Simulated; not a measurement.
Response to strain in Cs2AgBiBr6

Base system: Cs2AgBiBr6 (space group Fm-3m, No. 225; a = 11.1874 Å).

Strains are applied to the cell and any free atomic positions relax.

All numbers come from an electronic-structure code, PBEsol, PAW, cutoff 420 eV, spin-orbit coupling left out.

| case | width of the top valence band | largest internal atomic displacement | hole mass | electron mass |
|---|---|---|---|---|
| base | 1.27 eV | – | 0.17 mₑ along k, 0.69 mₑ across (at X) | 0.36 mₑ along k, 0.25 mₑ across (at L) |
| isotropic strain +0.75 % | 1.20 eV | – | 0.18 mₑ along k, 0.71 mₑ across (at X) | 0.35 mₑ along k, 0.25 mₑ across (at L) |
| isotropic strain +1.50 % | 1.13 eV | 0.014 Å | 0.19 mₑ along k, 0.75 mₑ across (at X) | 0.35 mₑ along k, 0.25 mₑ across (at L) |
| isotropic strain +2.25 % | [?] | [?] | [?] | 0.35 mₑ along k, 0.25 mₑ across (at L) |
| isotropic strain +3.00 % | 1.01 eV | 0.032 Å | 0.21 mₑ along k, 0.82 mₑ across (at X) | 0.34 mₑ along k, 0.25 mₑ across (at L) |

Task: Fill in the withheld entries from the trend.

Result: 
- isotropic strain +2.25 %, width of the top valence band: 1.07 eV
- isotropic strain +2.25 %, largest internal atomic displacement: 0.022 Å
- isotropic strain +2.25 %, hole mass: 0.20 mₑ along k, 0.78 mₑ across (at X)

With Bi present, leaving out spin-orbit coupling can change the band edges. The levels and masses belong to the bands next to the band gap. Effective masses come from finite differences of ±0.01 Å⁻¹. Along k means along the line from Γ to the band edge. Stability against distortions was not tested.
